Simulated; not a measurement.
Response to strain in Ca

The reference is Ca in the fcc (Cu type) structure (space group Fm-3m, No. 225; a = 5.5265 Å; relaxed with 0.1 eV smearing). Axes: x, y, z lie along the cube axes.

Strains are applied to the cell and any free atomic positions relax.

The values are results of PBE (PAW, spin-orbit coupling left out), not measurements.

Notes on the quantities. energy relative to the base: free energy F.

```json
[
 {"case": "base", "shortest interatomic distance": "3.908 Å", "energy relative to the base": "0 meV/atom"},
 {"case": "tensor shear ε_xy = +1.43 %", "shortest interatomic distance": "3.852 Å", "energy relative to the base": "+1.7 meV/atom"},
 {"case": "tensor shear ε_xy = +0.57 %", "shortest interatomic distance": "[?]", "energy relative to the base": "+0.3 meV/atom"},
 {"case": "tensor shear ε_xy = +0.29 %", "shortest interatomic distance": "3.896 Å", "energy relative to the base": "+0.1 meV/atom"},
 {"case": "tensor shear ε_xy = +2.00 %", "shortest interatomic distance": "3.830 Å", "energy relative to the base": "+3.3 meV/atom"},
 {"case": "tensor shear ε_xy = +1.71 %", "shortest interatomic distance": "3.841 Å", "energy relative to the base": "+2.4 meV/atom"},
 {"case": "tensor shear ε_xy = +0.86 %", "shortest interatomic distance": "3.874 Å", "energy relative to the base": "+0.6 meV/atom"},
 {"case": "tensor shear ε_xy = +1.14 %", "shortest interatomic distance": "[?]", "energy relative to the base": "+1.1 meV/atom"}
]
```

Some entries are withheld; estimate them.


- tensor shear ε_xy = +0.57 %, shortest interatomic distance: 3.886 Å
- tensor shear ε_xy = +1.14 %, shortest interatomic distance: 3.863 Å

Stability against distortions was not tested.
